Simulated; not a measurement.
# (Li,Zn)(Ga,Zn)O2: GaLiZn$_{6}$O$_{8}$

A 32-atom cell of (Li,Zn)(Ga,Zn)O2 started in the beta-NaFeO2 type (Pna2_1) structure, site fractions Li 0.250, Zn 0.750, Ga 0.250, Zn 0.750, short-range order 0.00 in the first shell of the mixed sites (0 is random, a negative value favours unlike neighbours), space group P1 at the end.

Method: PBE (plane waves to 420 eV, PAW). Spin–orbit coupling is left out; PBE gaps are too small against experiment. Its k-point mesh 4×4×4, Fermi–Dirac width 0.01 eV.

The volume per atom comes out as 12.06 Å³ and the O–Zn bonds is 2.002 Å on average, from 1.936 to 2.128 (48). The Li–O bonds is 1.990 Å on average, from 1.956 to 2.059 (8), the Ga–O bonds comes out as 1.894 Å on average, from 1.827 to 1.951 (8) and the PBE gap over the mesh and listed points off it is 1.03 eV.

```yaml
crystal:
  lattice:
    - [-5.62607, -0.00508, -5.25326]
    - [5.63337, 0.00947, -5.26104]
    - [-0.00493, -6.51486, -5.25441]
  atoms:
    - { symbol: Zn, position: [0.14892, 0.73253, 0.12022] }
    - { symbol: Zn, position: [0.64182, 0.22167, 0.12606] }
    - { symbol: Zn, position: [0.11071, 0.52548, 0.87214] }
    - { symbol: Li, position: [0.60793, 0.02487, 0.87381] }
    - { symbol: Zn, position: [0.98361, 0.90463, 0.62746] }
    - { symbol: Li, position: [0.48295, 0.39511, 0.62462] }
    - { symbol: Zn, position: [0.27043, 0.35002, 0.38329] }
    - { symbol: Zn, position: [0.76616, 0.85229, 0.36991] }
    - { symbol: Ga, position: [0.51672, 0.60253, 0.87719] }
    - { symbol: Zn, position: [0.02240, 0.10071, 0.86953] }
    - { symbol: Zn, position: [0.23610, 0.14713, 0.12147] }
    - { symbol: Zn, position: [0.73067, 0.65463, 0.12528] }
    - { symbol: Zn, position: [0.36277, 0.77615, 0.37074] }
    - { symbol: Zn, position: [0.85085, 0.27415, 0.38197] }
    - { symbol: Zn, position: [0.39749, 0.98434, 0.62596] }
    - { symbol: Ga, position: [0.88861, 0.47082, 0.62786] }
    - { symbol: O, position: [0.45721, 0.03821, 0.12354] }
    - { symbol: O, position: [0.95699, 0.53985, 0.12403] }
    - { symbol: O, position: [0.91635, 0.34224, 0.86274] }
    - { symbol: O, position: [0.42182, 0.81957, 0.87410] }
    - { symbol: O, position: [0.78205, 0.69050, 0.63879] }
    - { symbol: O, position: [0.29318, 0.20850, 0.62570] }
    - { symbol: O, position: [0.57909, 0.66000, 0.37858] }
    - { symbol: O, position: [0.08257, 0.16630, 0.37345] }
    - { symbol: O, position: [0.20790, 0.79142, 0.62364] }
    - { symbol: O, position: [0.71468, 0.29810, 0.62699] }
    - { symbol: O, position: [0.14893, 0.57893, 0.38835] }
    - { symbol: O, position: [0.66853, 0.08424, 0.37306] }
    - { symbol: O, position: [0.04092, 0.95874, 0.12398] }
    - { symbol: O, position: [0.53801, 0.46357, 0.11408] }
    - { symbol: O, position: [0.34059, 0.42420, 0.87632] }
    - { symbol: O, position: [0.82905, 0.91456, 0.87513] }
```
